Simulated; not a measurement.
HfCo7: pressure series

Take HfCo$_{7}$ (space group P4/mmm, No. 123; a = 5.104 Å, c = 3.521 Å; ferromagnetic; a cell from a computed database, its experimental status unchecked) as the base.

Cell and atoms are relaxed at each pressure.

Calculations: plane-wave PAW DFT at the PBEsol level (unnamed code 420 eV), spin-orbit coupling left out.

Notes on the quantities. enthalpy: H = E + PV relative to the base's energy.

```csv
case,density,enthalpy,shortest interatomic distance
base,10.70 g/cm³,–,2.365 Å
pressure 0.3 GPa,…,+0.02 eV/atom,2.364 Å
pressure 0.7 GPa,10.74 g/cm³,+0.05 eV/atom,2.363 Å
pressure 1.5 GPa,10.78 g/cm³,+0.11 eV/atom,2.361 Å
pressure 3 GPa,10.85 g/cm³,+0.21 eV/atom,2.357 Å
pressure 5 GPa,10.94 g/cm³,+0.35 eV/atom,2.351 Å
```

Question: Some entries are withheld; estimate them.

Answer: 
- pressure 0.3 GPa, density: 10.72 g/cm³

The magnetic state is the one reached from the starting moments; the real material's order can differ, and small cells can't hold many antiferromagnetic ones. Load acts through the strain it causes; cell and atoms are relaxed under it. Stability against distortions was not tested. No other phases were tried under pressure. The base started in Cmmm and relaxed to P4/mmm at this level.
